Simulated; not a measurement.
## Thickness series in AlAs

The reference is AlAs in the zinc blende structure (space group F-43m, No. 216; a = 5.728 Å). Axes: x, y, z lie along the cube axes.

Free-standing slabs (2 atom(s) a layer) normal to [110] with 15 Å of vacuum; in-plane cell held at bulk.

Level of theory: PBE, PAW, 420 eV (no SOC), earlier PAW set.

Notes on the quantities. excess energy per area of both faces: slab less bulk energy over the cell's area: twice a surface energy.

```csv
case,smallest direct gap,excess energy per area of both faces,band gap
base,1.78 eV,–,1.50 eV
1 layer,–,–,0.11 eV
2 layers,2.13 eV,1.14 J/m²,1.94 eV
3 layers,0.60 eV,1.51 J/m²,0.35 eV
4 layers,1.68 eV,1.40 J/m²,1.21 eV
5 layers,1.32 eV,1.43 J/m²,0.82 eV
6 layers,1.63 eV,1.42 J/m²,1.07 eV
7 layers,1.43 eV,1.42 J/m²,0.88 eV
```

The excess energy carries the mismatch between the slab's and the bulk's meshes. Stability against distortions was not tested. A zero or small gap of AlAs can be the functional's error rather than a property of the material.
